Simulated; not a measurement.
## Several settings converged on PtAl2 (Fm-3m, 3 atoms in the cell)

```
CELL_PARAMETERS angstrom
      0.00000     2.96387     2.96387
      2.96387     0.00000     2.96387
      2.96387     2.96387     0.00000
ATOMIC_POSITIONS crystal
  Al 0.25000 0.25000 0.25000
  Al 0.75000 0.75000 0.75000
  Pt 0.00000 0.00000 0.00000
```

Base method: PBE (plane waves, PAW).

Base settings: basis.ecutwfc = 420 eV; kpoints.mp_grid.grid = 10 10 10; hamiltonian.xc = pbe; hamiltonian.pseudopotentials = {kind: paw} (the program's default PAW files); scf.occupations.method = gaussian; scf.occupations.width = 0.1 eV.

The count of work is k-points × plane waves × bands × iterations; it is no time. Core times come from one kind of shared machine, to one figure; runs under 30 s give none.

**Zone-centre phonons against the cutoff**

In this ladder: phonons.method = dfpt.

The mesh stays at the base's, so the ladder's end is converged at best in this setting alone.

Frequencies are those of the unrelaxed cell, without the LO-TO term of polar crystals.

Only quantities that move along the ladder and can be compared are tabulated.

| basis.ecutwfc | highest zone-centre frequency (cm⁻¹) | lowest optical frequency (cm⁻¹) |
|---|---|---|
| 210 eV | 282.7 | 221.4 |
| 250 eV | 293.2 | 215.8 |
| 295 eV | 300.3 | 231.4 |
| 355 eV | 297.1 | 233.3 |
| 420 eV | 297.6 | 232.6 |
| 505 eV | 297.5 | 232.6 |
| 630 eV | 297.5 | 232.6 |

Coarsest basis.ecutwfc that holds the highest zone-centre frequency within 5 cm⁻¹ of the last step, with all finer ones: 250 eV; the step before is off by 15 cm⁻¹.

Coarsest basis.ecutwfc that holds the lowest optical frequency within 5 cm⁻¹ of the last step, with all finer ones: 295 eV; the step before is off by 17 cm⁻¹.

**The q mesh of the phonons**

In this ladder: kpoints.mp_grid.grid = 12 12 12; phonons.method = dfpt.

Only quantities that move along the ladder and can be compared are tabulated.

Thermal sums run over frequencies interpolated from this q mesh.

| phonons.qmesh | zero-point energy (meV/atom) | vibrational free energy at 300 K (meV/atom) | core time / last (rough) |
|---|---|---|---|
| 1 1 1 | 37.27 | -7.69 | – |
| 2 2 2 | 38.67 | -5.74 | 0.1 |
| 3 3 3 | 38.17 | -7.59 | 0.2 |
| 4 4 4 | 38.20 | -7.96 | 1 |

Coarsest phonons.qmesh that holds the zero-point energy within 0.2 meV/atom of the last step, with all finer ones: 3 3 3, at about 0.2 of the last step's time; the step before is off by 0.47 meV/atom.

Coarsest phonons.qmesh that holds the vibrational free energy at 300 K within 1 meV/atom of the last step, with all finer ones: 3 3 3, at about 0.2 of the last step's time; the step before is off by 2.2 meV/atom.

**The size of a vacancy's supercell**

On PtAl2 (Fm-3m, 6 atoms in the cell), and larger cells.

Steps: 2 x 1 x 1 supercell, one Al atom taken out, nothing relaxed; 2 x 2 x 1 supercell, one Al atom taken out, nothing relaxed; and so on, with the mesh thinned in proportion.

Only quantities that move along the ladder and can be compared are tabulated.

```csv
atoms,energy of the cell with the vacancy less the whole one (holds the removed atom on the program's zero: only its change counts) (eV),count of work / last
6,539.787,0.041
12,539.819,0.15
24,539.861,0.13
36,539.818,1.0
```

Smallest size that holds the energy of the cell with the vacancy less the whole one (holds the removed atom on the program's zero: only its change counts) within 0.02 eV: not settled: the last two steps still differ by 0.043 eV, over half the tolerance, so the ladder does not show it.

On the base run: the starting cell has typed, rounded lattice constants, without a prior relaxation at this level. Its lattice was rescaled by up to half a per cent. Spin polarisation is off.

Left out of this page: 1 run of the series stopped by limits of time or memory.

Keys are those of the program.
